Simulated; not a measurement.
# Al-slab (1×1) on Ru-slab (1×1), started at parallel, shifted by (1/3,2/3) (facing atoms over hollows or bridges; layers strained to one cell); the local minimum reached from a spacing of 2.2 Å, and another start can end elsewhere

Calculation: PBE+D3(BJ) (plane waves to 420 eV, PAW). Spin–orbit coupling is left out; the runs are not spin-polarised. Its k-point mesh 18×18×1, Fermi–Dirac width 0.05 eV. A dipole correction is on.

| Quantity | Result |
|---|---|
| gap between facing atomic planes | 2.09 Å |
| step of the vacuum level across the stack (top less bottom) | -0.97 eV |
| in-plane strain of Al-slab against the same thin slab relaxed alone | -3.3 % |
| interaction energy of the frozen layers | -328.1 meV/Å² |
| interaction energy without the D3 term at this geometry | -242.9 meV/Å² |
| work functions of the lower and upper faces | 5.01 and 4.04 eV |

```yaml
crystal:
  lattice:
    - [2.66752, 0.00000, 0.00000]
    - [-1.33376, 2.31014, 0.00000]
    - [0.00000, 0.00000, 33.61800]
  atoms:
    - { symbol: Ru, position: [0.33333, 0.66667, 0.26908] }
    - { symbol: Ru, position: [0.66667, 0.33333, 0.33128] }
    - { symbol: Ru, position: [0.33333, 0.66667, 0.39455] }
    - { symbol: Ru, position: [0.66667, 0.33333, 0.45852] }
    - { symbol: Al, position: [0.33333, 0.66667, 0.52065] }
    - { symbol: Al, position: [0.66667, 0.33333, 0.59183] }
    - { symbol: Al, position: [0.00000, 0.00000, 0.66396] }
    - { symbol: Al, position: [0.33333, 0.66667, 0.73692] }
```
